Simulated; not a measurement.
**Sb2Te3: alloy series**

Start from Sb2Te3 in the Bi2Te3 type structure (space group R-3m, No. 166).

```
CELL_PARAMETERS angstrom
      2.13805     1.23440     9.94161
     -2.13805     1.23440     9.94161
      0.00000    -2.46881     9.94161
ATOMIC_POSITIONS crystal
  Sb 0.39906 0.39906 0.39906
  Sb 0.60094 0.60094 0.60094
  Te 0.00000 0.00000 0.00000
  Te 0.21017 0.21017 0.21017
  Te 0.78983 0.78983 0.78983
```

The other end (x = 1) is Bi2Te3 (space group R-3m, No. 166): 33.66 Å³/atom, gap 0.26 eV.

Bi replaces a fraction x of Sb; each row is one arrangement (x, atoms in the cell, starting space group or random), fully relaxed.

Computed with plane-wave PAW DFT at the PBE-D3(BJ) level (unnamed code 420 eV), scalar-relativistic without spin-orbit coupling.

Notes on the quantities. band gap: uncertain: the edges found look like a band crossing or inverted bands; the base alone.

```csv
change,band gap,shortest interatomic distance,density
base,0.09 eV,3.005 Å,6.61 g/cm³
"x(Bi) = 0.25, 10 atoms, Cm",zero,[?],6.95 g/cm³
"x(Bi) = 0.5, 10 atoms, R-3m",0.09 eV,3.012 Å,7.28 g/cm³
"x(Bi) = 0.5, 5 atoms, R3m",0.09 eV,3.010 Å,7.28 g/cm³
"x(Bi) = 0.75, 10 atoms, R3m",0.18 eV,3.016 Å,7.60 g/cm³
```

Question: Estimate the withheld entry. In the Cm cell Bi and Sb share a layer, while in the other alloy cells each cation layer holds only one of the two.

Answer: 
- x(Bi) = 0.25, 10 atoms, Cm, shortest interatomic distance: 2.980 Å. This is below all the other rows, so the composition alone does not set it: the arrangement of Bi and Sb matters too.

These are small ordered cells, not random alloys; other orderings at the same x differ. With Bi, Sb and Te present, leaving out spin-orbit coupling can change the band edges. Stability against distortions was not tested. All final runs are without spin polarisation. Gaps under 0.05 eV, about the width of the smearing, are given as zero. The zero or small gap of BiSb3Te6, Sb2Te3, Bi2Te3 and BiSbTe3 can change with the level of theory.
